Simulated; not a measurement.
Consider this model of liquid or glassy (it is in mid-quench) Al$_{30}$O$_{33}$N$_{8}$. The frame is taken from the quench, at a set temperature of 2320 K (mean kinetic temperature of the ramp that ends there 2471 K), run with the CHGNet potential and a short-range wall. O and N atoms were pushed apart under 1.9 Å during the dynamics, to hinder bonds among them. The volume is set by the preparation, not predicted. It is a model cell: composition and starting density were chosen by hand, and all elements were melted together. The stretch lasted under a few ps.

```xyz
71
Lattice="9.4424 0.0000 0.0000 0.0000 9.4424 0.0000 0.0000 0.0000 9.4424" Properties=species:S:1:pos:R:3 pbc="T T T"
Al     8.2280     6.9602     0.1671
Al     1.4783     7.2290     4.1580
Al     1.8481     4.2056     7.3534
Al     0.9218     8.7443     1.1606
Al     8.8313     0.8937     8.4918
Al     6.8382     7.3112     7.2188
Al     4.3644     2.6778     5.2436
Al     1.6862     1.4459     5.8634
Al     1.7687     6.4780     0.4365
Al     3.8362     8.8202     5.7660
Al     4.7048     2.7988     7.6520
Al     4.7035     3.5906     2.8047
Al     4.3205     7.4483     1.4110
Al     8.6236     0.0059     5.4791
Al     4.9184     6.6906     4.2876
Al     7.1698     4.5737     3.6085
Al     7.1550     8.5604     2.6438
Al     6.8381     2.5307     0.8329
Al     4.4044     5.6818     6.7254
Al     9.2218     6.3130     2.6404
Al     3.1907     4.1443     0.4280
Al     9.1375     6.3333     5.9509
Al     6.1205     9.3743     9.4044
Al     8.9589     4.3268     8.7633
Al     7.0694     1.8352     3.7657
Al     3.5710     1.3511     0.4523
Al     5.4625     5.5932     9.3946
Al     2.2786     1.5688     3.0833
Al     1.4644     8.2058     7.2560
Al     1.6973     3.8725     4.5772
O      5.2101     8.0024     2.9134
O      3.3800     2.8201     1.9102
O      5.3138     2.0134     3.4539
O      0.6447     7.6423     8.9099
O      6.0732     1.5929     9.1539
O      8.3694     2.6604     8.8350
O      0.9302     2.4730     3.8547
O      7.5104     8.9921     7.9576
O      2.6361     5.8019     7.6004
O      7.5915     3.3926     4.7436
O      5.3403     5.0104     3.9378
O      3.1954     2.2620     8.5024
O      5.0000     4.0610     6.0401
O      3.5278     3.6657     4.0800
O      7.5799     5.2574     9.1030
O      1.7660     3.1227     6.0444
O      0.1128     5.7827     1.1211
O      3.2482     7.2185     4.8290
O      7.4680     6.4325     6.1312
O      4.3962     9.0416     9.3360
O      7.6081     0.2648     4.1002
O      7.9252     6.1251     3.7120
O      0.3282     5.2450     7.2600
O      2.7985     0.8907     4.6331
O      1.5714     7.3300     2.3615
O      0.8405     0.5943     9.3299
O      1.5504     4.1261     9.1587
O      7.4098     0.8435     1.4044
O      2.8805     8.9490     7.1010
O      5.9545     7.4843     0.7186
O      4.7118     1.5158     6.4575
O      5.5388     8.1078     5.4711
O      4.8757     3.9190     9.2808
N      0.4917     7.9254     5.7054
N      8.5888     8.0099     1.8956
N      6.4616     3.9325     1.7342
N      5.1435     6.5579     7.7884
N      3.5417     5.8375     1.2357
N      0.7670     5.5834     4.3388
N      2.4795     0.0531     1.7880
N      0.3093     0.7411     6.7206
```

Method: PBE, scalar-relativistic without spin-orbit coupling (plane waves to 420 eV, PAW). Sampling: the zone centre alone; Fermi-Dirac width 0.1 eV; no spin polarisation.

Problem. What static pressure (without the ions' kinetic part) does the frame have on this sampling and cutoff?

Solution. 2.51 GPa

Problem. What forces act on the atoms?

Solution. 
```csv
atom,Fx,Fy,Fz
Al1,0.88,-0.52,2.92
Al2,3.04,-0.36,1.55
Al3,-1.36,3.13,2.93
Al4,-1.25,2.68,0.90
Al5,0.94,1.73,-1.59
Al6,-6.80,4.04,3.14
Al7,1.22,-1.81,-3.67
Al8,-1.33,-2.06,0.34
Al9,-0.23,-2.98,1.11
Al10,3.11,0.03,-2.33
Al11,1.55,-0.81,3.04
Al12,2.95,1.20,-0.77
Al13,0.11,4.07,0.32
Al14,2.57,-1.61,1.93
Al15,1.32,3.25,-1.60
Al16,-1.94,1.27,-1.40
Al17,-2.99,0.93,0.10
Al18,3.14,-0.69,-0.71
Al19,-4.92,-4.03,-3.23
Al20,0.74,1.05,2.16
Al21,-0.43,-1.25,0.82
Al22,1.20,-3.63,-2.45
Al23,0.05,-2.25,0.13
Al24,2.09,-0.53,-0.17
Al25,-1.03,3.96,-0.10
Al26,-1.19,-4.62,1.47
Al27,1.86,0.97,-0.39
Al28,0.16,-1.17,-2.60
Al29,-3.95,0.20,1.04
Al30,-1.27,4.03,-5.44
O31,0.70,-0.93,0.77
O32,-1.10,-0.82,-3.73
O33,0.69,-0.30,2.36
O34,1.42,-1.49,-0.03
O35,-4.24,1.78,-4.16
O36,-0.19,0.10,0.66
O37,0.64,-1.23,-1.01
O38,-0.82,-1.33,1.22
O39,2.48,-0.82,-1.72
O40,-0.18,-3.74,-1.10
O41,1.38,2.28,-1.11
O42,0.04,1.68,-1.00
O43,-1.11,0.63,5.16
O44,-5.11,-0.39,2.01
O45,-2.14,3.65,-0.27
O46,1.62,0.66,3.76
O47,0.96,-2.36,-4.57
O48,-0.22,0.12,0.04
O49,2.84,-3.04,-3.05
O50,-1.09,1.63,1.81
O51,0.42,-1.44,0.45
O52,-2.33,0.21,-0.71
O53,-1.97,-1.80,0.63
O54,1.65,-1.29,1.61
O55,-0.62,-0.42,-0.10
O56,-0.71,-0.51,1.14
O57,-0.69,0.08,0.16
O58,-1.11,-0.99,1.96
O59,1.26,1.49,0.52
O60,3.77,-1.58,-1.39
O61,-0.04,-0.44,-0.58
O62,-0.91,-0.51,0.96
O63,-0.58,0.20,-2.89
N64,-0.51,0.20,-1.88
N65,2.12,-1.28,-2.75
N66,-0.54,1.69,4.14
N67,6.14,3.87,5.50
N68,-0.61,-0.27,-2.11
N69,1.14,-1.99,0.52
N70,1.21,3.55,0.65
N71,-1.95,0.94,0.70
```
(forces in eV/Å)
